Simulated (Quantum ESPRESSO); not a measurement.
Troubleshooting Quantum ESPRESSO: a failed run on La3Zn (I4/mmm, 4 atoms in the cell). The aim is a self-consistent single point with DFT, PBEsol, plane waves, GBRV 1.5 ultrasoft (PBESOL) pseudopotentials.

This input was run:

```fortran
&CONTROL
  calculation = 'scf'
  prefix = 'scf'
  outdir = './work'
  pseudo_dir = './'
  tprnfor = .true.
  tstress = .true.
/
&SYSTEM
  ibrav = 0
  nat = 4
  ntyp = 2
  ecutwfc = 50
  ecutrho = 250
  occupations = 'smearing'
  smearing = 'methfessel-paxton'
  degauss = 0.0147
/
&ELECTRONS
  conv_thr = 1.0e-11
/
ATOMIC_SPECIES
La   138.9055  la_pbesol_v1.uspp.F.UPF
Zn    65.3800  Zn.pbe.UPF
CELL_PARAMETERS {angstrom}
  -2.489536000     2.489536000     5.197115000
   2.489536000    -2.489536000     5.197115000
   2.489536000     2.489536000    -5.197115000
ATOMIC_POSITIONS {crystal}
La    0.750000000    0.250000000    0.500000000
La    0.250000000    0.750000000    0.500000000
La    0.500000000    0.500000000    0.000000000
Zn    0.000000000    0.000000000    0.000000000
K_POINTS {automatic}
6 6 6  0 0 0
```

Output, abridged:

```
 %%%%%%%%%%%%%%%%%%%%%%%%%%%%%%%%%%%%%%%%%%%%%%%%%%%%%%%%%%%%%%%%%%%%%%%%%%%%%%
     Error in routine readpp (1):
     file ./Zn.pbe.UPF not found
 %%%%%%%%%%%%%%%%%%%%%%%%%%%%%%%%%%%%%%%%%%%%%%%%%%%%%%%%%%%%%%%%%%%%%%%%%%%%%%

     stopping ...
```

### Question
From the messages shown, name the fault and mend the input.

### Answer
The fault is a potential or basis that cannot be found. The input names a file or set that is not where the program looks, or that does not exist under that name. To fix it, correct the name or place the file. The program stopped before any SCF iteration.

The sound input it was made from differs as follows (other fixes are possible):
```diff
-Zn    65.3800  Zn.pbe.UPF
+Zn    65.3800  zn_pbesol_v1.uspp.F.UPF
```

With that input, the run converged in 17 iterations: free energy E − TS -10446.6233 eV; Fermi level (on the code's own zero) 10.94 eV; pressure -4.19 GPa (DFT, PBEsol, plane waves, GBRV 1.5 ultrasoft (PBESOL) pseudopotentials).

On the sound input: the starting cell comes from a database of computed structures (which also holds hypothetical and non-ambient phases and stackings), without a prior relaxation at this level. Its lattice was rescaled by a random factor within 2.5 % of one. With a pressure of about -4 GPa the cell is away from its equilibrium volume at this level.
